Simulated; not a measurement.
Defect: interstitial Na in spinel MgAl2O4, charge state +1. Computed with PBE, PAW (plane waves to 420 eV).

56-site cell at the relaxed PBE lattice, the Γ point alone, smearing 0.01 eV, spin-restricted, no finite-size correction. Static, classical nuclei. The charge state is imposed; whether it is stable for some Fermi level was not computed. Sites that were not tried may lie lower.

Barriers: single points on a 2×2×2 k-point mesh shifted by half a step at the bands' geometries.

Relaxed starting cell (atoms counted from 1):

```yaml
crystal:
  lattice:
    - [8.16889, 0.00000, 0.00000]
    - [0.00000, 8.16889, 0.00000]
    - [0.00000, 0.00000, 8.16889]
  atoms:
    - { symbol: Mg, position: [0.97615, 0.97706, 0.47739] }
    - { symbol: Mg, position: [0.24821, 0.75098, 0.25127] }
    - { symbol: Al, position: [0.37721, 0.12535, 0.37287] }
    - { symbol: Al, position: [0.61816, 0.87155, 0.37185] }
    - { symbol: Al, position: [0.87064, 0.87155, 0.11937] }
    - { symbol: Al, position: [0.12443, 0.12535, 0.12565] }
    - { symbol: O, position: [0.10940, 0.88889, 0.11181] }
    - { symbol: O, position: [0.36089, 0.14039, 0.13947] }
    - { symbol: O, position: [0.61061, 0.11031, 0.38919] }
    - { symbol: O, position: [0.13947, 0.36180, 0.13947] }
    - { symbol: O, position: [0.38557, 0.89057, 0.39087] }
    - { symbol: O, position: [0.35922, 0.36013, 0.36452] }
    - { symbol: O, position: [0.88797, 0.11031, 0.11181] }
    - { symbol: O, position: [0.13329, 0.13421, 0.36244] }
    - { symbol: Mg, position: [0.00067, 0.49973, 0.00003] }
    - { symbol: Mg, position: [0.27270, 0.27363, 0.77395] }
    - { symbol: Al, position: [0.37824, 0.63163, 0.87945] }
    - { symbol: Al, position: [0.63071, 0.37915, 0.87945] }
    - { symbol: Al, position: [0.87167, 0.37813, 0.62565] }
    - { symbol: Al, position: [0.12444, 0.62535, 0.62565] }
    - { symbol: O, position: [0.11557, 0.38856, 0.61678] }
    - { symbol: O, position: [0.36090, 0.63919, 0.64068] }
    - { symbol: O, position: [0.61436, 0.61527, 0.89026] }
    - { symbol: O, position: [0.13330, 0.86215, 0.63452] }
    - { symbol: O, position: [0.40011, 0.40102, 0.90131] }
    - { symbol: O, position: [0.35922, 0.86422, 0.86043] }
    - { symbol: O, position: [0.88798, 0.61152, 0.61061] }
    - { symbol: O, position: [0.13947, 0.63918, 0.86210] }
    - { symbol: Mg, position: [0.49882, 0.00158, 0.00003] }
    - { symbol: Mg, position: [0.75005, 0.75096, 0.74942] }
    - { symbol: Al, position: [0.87166, 0.12535, 0.87842] }
    - { symbol: Al, position: [0.12443, 0.87258, 0.87842] }
    - { symbol: Al, position: [0.37721, 0.87259, 0.62565] }
    - { symbol: Al, position: [0.62444, 0.12536, 0.62565] }
    - { symbol: O, position: [0.61061, 0.88890, 0.61061] }
    - { symbol: O, position: [0.86123, 0.13422, 0.63452] }
    - { symbol: O, position: [0.11557, 0.11648, 0.88885] }
    - { symbol: O, position: [0.63827, 0.36181, 0.64068] }
    - { symbol: O, position: [0.88965, 0.89056, 0.88677] }
    - { symbol: O, position: [0.86331, 0.36014, 0.86044] }
    - { symbol: O, position: [0.38764, 0.11649, 0.61678] }
    - { symbol: O, position: [0.63826, 0.14039, 0.86210] }
    - { symbol: Mg, position: [0.49881, 0.49973, 0.50188] }
    - { symbol: Mg, position: [0.75006, 0.24912, 0.25127] }
    - { symbol: Al, position: [0.87064, 0.61907, 0.37185] }
    - { symbol: Al, position: [0.12444, 0.37812, 0.37288] }
    - { symbol: Al, position: [0.37823, 0.37915, 0.13193] }
    - { symbol: Al, position: [0.62443, 0.62535, 0.12565] }
    - { symbol: O, position: [0.61435, 0.38995, 0.11557] }
    - { symbol: O, position: [0.85983, 0.63542, 0.13573] }
    - { symbol: O, position: [0.10940, 0.61152, 0.38919] }
    - { symbol: O, position: [0.63451, 0.86074, 0.13573] }
    - { symbol: O, position: [0.88965, 0.38648, 0.39087] }
    - { symbol: O, position: [0.84877, 0.84968, 0.34998] }
    - { symbol: O, position: [0.38904, 0.61527, 0.11557] }
    - { symbol: O, position: [0.63451, 0.63542, 0.36105] }
    - { symbol: Na, position: [0.12445, 0.12536, 0.62563] }
```
Cell charge +1.

End state 1 differs by these moves (Å; atoms that move under 0.08 Å are left out):

| atom | element | Δx | Δy | Δz |
|---|---|---|---|---|
| 1 | Mg | 0.00 | 0.38 | 0.38 |
| 2 | Mg | 0.20 | -0.20 | -0.20 |
| 11 | O | 0.02 | -0.06 | -0.06 |
| 16 | Mg | -0.20 | -0.20 | -0.20 |
| 17 | Al | 0.00 | -0.09 | -0.09 |
| 25 | O | -0.09 | -0.13 | -0.13 |
| 36 | O | -0.10 | 0.13 | 0.13 |
| 41 | O | -0.02 | -0.06 | -0.06 |
| 47 | Al | 0.00 | -0.09 | -0.09 |
| 54 | O | 0.10 | 0.13 | 0.13 |
| 55 | O | 0.09 | -0.13 | -0.13 |
| 57 | Na | 0.00 | -2.05 | -2.05 |

Estimate the forward and backward barriers to end state 1 that PBE, PAW returns for this input.

forward 2.18 eV, backward 2.18 eV; at the saddle point atom 57 has neighbours Al at 2.38, Al at 2.40; Mg at 2.20; 2 O at 1.95, 2 O at 2.07 Å. The saddle point's order was not checked, and it lies on a symmetry element of the cell, where a band can be held.
